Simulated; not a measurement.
# Smallest direct gap on the k points sampled of antifluorite Li2S at several levels of theory

No measured value is used here.

### Question
Put these levels in order of the smallest direct gap on the k points sampled that they give for antifluorite Li2S, smallest first: B3LYP (VWN-RPA form), BLYP, LDA.

### Answer
LDA (4.02 eV), BLYP (4.46 eV), B3LYP (VWN-RPA form) (5.85 eV)

Computed values are for a static lattice.  Values are at the measured cell. Cutoffs and k meshes differ between the levels. The program's density-functional and Hartree–Fock values are scalar-relativistic unless marked +SOC, with PAW data made under PBE.
